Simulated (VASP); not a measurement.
# NaCl: band gap against strain

NaCl (rock salt, Fm-3m, 22.893 Å³/atom and stress up to 0.13 GPa in the relaxed cell, cube axes along x, y and z) under an equal strain ε along x and y, with z held. PBE in VASP (plane waves, PAW), 480 eV, 10×10×10 Γ-centred mesh, Gaussian smearing 0.05 eV; ions are relaxed, or left where forces stay under 0.02 eV/Å, within the symmetry of each cell. Gaps are the smallest on the run's k-mesh, which can miss an edge that lies off it, without spin-orbit coupling; in all rows the valence edge lies at Γ and the conduction edge at Γ.

Here s stands for strain and Eg for gap.

| strain (%) | gap (eV) |
|---|---|
| 0.00 | 5.028 |
| 0.50 | 4.990 |
| 1.00 | 4.952 |
| 1.50 | 4.915 |
| 3.00 | ? |

Task: Fit Eg against s with a straight line, and predict the withheld value at s = 3.00.

Result: Means: s 0.75000, Eg 4.9713. About the means, the sum of products is -0.094250 and the sum of squares of s is 1.2500; the slope is their ratio. Least squares gives Eg = 5.0278 - 0.07540·s. Residuals (row less fit): 0.0002, -0.0001, -0.0004, 0.0003; standard error 0.0004 (degrees of freedom: 2). Over these rows the gap moves by -7.54 ± 0.03 eV per unit strain. At the withheld row, Eg = 5.0278 - 0.07540 × 3.0 = 4.8016 eV. The calculation gives 4.808 eV, 0.0064 eV above the prediction (2.9 % of the range of Eg over all five rows, the withheld one included). The row lies outside the fitted rows, so this is an extrapolation. The scatter of the fitted rows lies at the last printed digit.

A polynomial of degree 2 through the 6 other runs of the series gives 4.808 there, so most of the miss is curvature that the fit leaves out. Rows are the converged runs of the series near zero and its far end, less any whose ions stayed unrelaxed beside relaxed ones; series whose fitted rows scatter by over a few per cent of the range, as at a crossing or softening among them, aren't shown in this form. Most that stay on the fit to the last digits aren't either.
